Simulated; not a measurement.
Start of a relaxation of zinc blende GaP, (110) cell, strained to Ge (held in plane at the lattice of Ge) (the substrate's cell is 0.3 % off cubic on its mesh, so the two in-plane strains differ):

```yaml
crystal:
  lattice:
    - [4.07765, 0.00000, 0.00000]
    - [0.00000, 5.75065, 0.00000]
    - [0.00000, 0.00000, 3.77678]
  atoms:
    - { symbol: Ga, position: [0.00000, 0.00000, 0.00000] }
    - { symbol: P, position: [0.50000, 0.25000, 0.00000] }
    - { symbol: Ga, position: [0.50000, 0.50000, 0.50000] }
    - { symbol: P, position: [0.00000, 0.75000, 0.50000] }
```

Computed with PBE (plane waves to 420 eV, PAW). Spin–orbit coupling is left out. Its k-point mesh 8×6×8, Fermi–Dirac width 0.01 eV.

Held fixed: cell quantities a, b, angles; free forces relaxed under 0.01 eV/Å.

Task: What does it relax into, and how much energy is released?

Result: The energy falls by 0.021 eV, and the end has space group Imm2, which the start had and the run cannot lower.

```yaml
crystal:
  lattice:
    - [4.07765, 0.00000, 0.00000]
    - [0.00000, 5.75065, 0.00000]
    - [0.00000, 0.00000, 3.82421]
  atoms:
    - { symbol: Ga, position: [0.00000, 0.00298, 0.00000] }
    - { symbol: P, position: [0.50000, 0.24702, 0.00000] }
    - { symbol: Ga, position: [0.50000, 0.50298, 0.50000] }
    - { symbol: P, position: [0.00000, 0.74702, 0.50000] }
```
